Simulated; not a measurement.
BeS: element substitutions

Base system: BeS in the zinc blende structure (space group F-43m, No. 216; a = 4.8757 Å).

Each row replaces one element on all its sites; cell and atoms are relaxed.

Calculations: plane-wave PAW DFT at the PBE level (unnamed code 420 eV), scalar-relativistic without spin-orbit coupling, earlier PAW set.

| variant | band gap | lattice parameter a |
|---|---|---|
| base | 3.15 eV | 4.876 Å |
| Be → Ba | 2.75 eV | 7.036 Å |
| S → C | zero | 4.159 Å |
| S → Se | 2.67 eV | 5.178 Å |

No phonon test of stability was made. As relaxed here, BaS and BeC are hypothetical phases, not in the database extracts checked. The final runs are not spin-polarised.
